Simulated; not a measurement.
## CH4 on the (0001) surface of beta Si3N4 (outer Si closed by NH2 and outer N by H; a constructed slab, bottom: 4 N + 3 Si), one in a cell of 51 Å², started at the site 'hollow H-H-H'

Host crystal: beta Si3N4, with a band gap (PBE, scalar-relativistic without spin-orbit coupling).

These are PBE with D3(BJ) dispersion (plane waves to 420 eV, PAW) values and carry that method's errors.

Set-up: 57 atoms, 9.0 Å thick at the start with caps and adatoms under the adsorbate (thin: gaps and levels are the slab's own); mesh 3x3x1; 0.01 eV smearing; dipole correction on; 26 atoms held, the rest relaxed; no symmetry held; no spin, no spin-orbit, no U. At the end no host atom lies within bonding distance. In D3-corrected PBE it is, or lies within 0.03 eV of, the lowest of the starts that converged.

- adsorption energy against CH4(g): -0.13 eV
- gap of the slab on its k-mesh: 3.32 eV
- highest filled level below the top vacuum level: 4.42 eV
- change of the step from the bottom to the top vacuum level, against the clean slab: 0.017 eV
- energy released by relaxation: 0.13 eV
- height of the binding atom over the mean of the host atoms within 0.3 Å of the top one: 1.995 Å
- nearest host atoms of the binding atom: H at 2.85 Å, H at 3.11 Å, H at 3.32 Å
- largest move of a host atom: 0.08 Å
- caution: the clean host was not checked against rearrangement in a larger or rattled cell
- cost: around 14 core-minutes (rough)

A negative adsorption energy means that the adsorbate is more stable on the surface than in its reference.
